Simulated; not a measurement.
Consider InP in the zinc blende structure (space group F-43m, No. 216; a = 5.9070 Å). Axes: x, y, z lie along the cube axes.

Method: r2SCAN, without spin-orbit coupling.

Free-standing slabs (2 atom(s) a layer) normal to [110] with 15 Å of vacuum; in-plane cell held at bulk.

One change was made to it. Results:

```tsv
quantity	base	after
shortest interatomic distance	2.558 Å	2.352 Å
band gap	1.03 eV	0.32 eV
gap character	–	direct at U
```

Q: Which change produced these results?
(A) 3 layers
(B) 6 layers
(C) 2 layers
(D) 1 layer
(E) 4 layers

A: D, 1 layer. For comparison, the band gap in the other runs: 4 layers gives 1.62 eV; 6 layers gives 1.44 eV; 2 layers gives 2.10 eV; 3 layers gives 0.93 eV.

The slabs of 1 and 3 layers kept a mirror plane through their middle as the atoms relaxed, which holds the single layer flat. Their low gaps belong to these symmetric structures; buckling that breaks the mirror plane was not tried. Whether these cells are dynamically stable was not tested. Labels are those of the standard path for the cell's own space group.
